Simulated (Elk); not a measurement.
Band structure of Tb (P-1, 2 atoms in the cell).

```
CELL_PARAMETERS angstrom
      3.67248     0.00000     0.00000
     -1.83624     3.18046     0.00000
      0.00000     0.00000     5.60143
ATOMIC_POSITIONS crystal
  Tb 0.33973 0.66840 0.24822
  Tb 0.66027 0.33160 0.75178
```
Moments meant for the start (each program seeds them in its own way; μB, in the order of the atoms Tb Tb): 6.0 6.0.

Level of theory: PBE, all-electron FP-LAPW, Elk's shipped species files, default APW+lo basis (Elk).

Settings: xctype = 20; spinpol = true; rgkmax = 7; stype = 0; swidth = 0.00499791 Ha; ngridk = 5 5 3; reducebf = 0.5; nempty = 10 per atom; bfcmt = [[0.0, 0.0, -6.0], [0.0, 0.0, -6.0]].

The starting cell comes from a database of computed structures (which also holds hypothetical and non-ambient phases and stackings), without a prior relaxation at this level. Its atoms were displaced at random from the sites of space group no. 194. Spin-orbit coupling is off. The magnetic order is the one reached from the typed start; others were not searched systematically. With U or open f shells several self-consistent states can exist. The f electrons are in the valence without U or exact exchange, which can misplace them near the Fermi level. Spin-orbit terms, which matter for f shells, are left out. Values depend on the basis (sphere radii, cutoffs, local orbitals), which need not be converged.

Levels in eV from the Fermi level, bands 10 to 17 of the first spin channel:
```csv
point,10,11,12,13,14,15,16,17
Γ,-1.26,-0.16,-0.03,0.04,0.04,0.21,0.21,0.33
M,-0.70,-0.35,-0.09,-0.02,-0.02,0.04,0.23,0.28
K,-0.10,-0.08,-0.02,0.11,0.18,0.19,0.23,0.26
A,-2.53,-0.17,-0.11,-0.02,0.09,0.12,0.27,0.32
L,-1.16,-0.12,-0.12,-0.04,0.03,0.25,0.25,0.29
H,-0.21,-0.11,-0.09,0.02,0.09,0.18,0.26,0.31
```

Bands cross the Fermi level along this path, so the cell is metallic at this level.

The net moment of the cell came out as 12.66 μB.
